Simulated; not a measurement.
Defect: interstitial La in rhombohedral LaAlO3, charge state +3. The step: a concerted move, in which La travels most (a rearrangement that moves the defect's centre by under 1 Å); the atom moves 1.82 Å along (0.34, 0.33, 0.00) of the unit cell; the moving atom starts with neighbours La at 2.58; O at 2.20, O at 2.21, O at 2.23, O at 2.26, O at 2.58, O at 2.69, O at 2.74 Å and ends with La at 2.58; O at 2.20, O at 2.21, O at 2.23, O at 2.26, O at 2.58, O at 2.69, O at 2.74 Å. DFT values are from the program (plane-wave PAW, 420 eV unless said) in a cell of 120 host sites, spin-restricted, static, with no finite-size correction. The charge state is imposed; whether it is stable for some Fermi level was not computed. Sites that were not tried may lie lower. For the PBE band: the check of the saddle point's order was inconclusive, and it lies on a symmetry element of the cell, where a band can be held.

| Level | Forward barrier (eV) | Cost of the band or of the saddle's single point |
|---|---|---|
| CHGNet universal potential (has no charge state), its own band | 0.92 | - |
| PBE, the Γ point alone, band relaxed | 1.41 | very roughly 3 core-hours |
| PBE, a 2×2×2 k-point mesh shifted by half a step along c, same geometries | 1.50 | around 12 core-minutes (rough) |
| r2SCAN at 500 eV, the Γ point alone, same geometries | 1.52 | very roughly 4 core-minutes |

The program is a quantum-chemistry and plane-wave code.
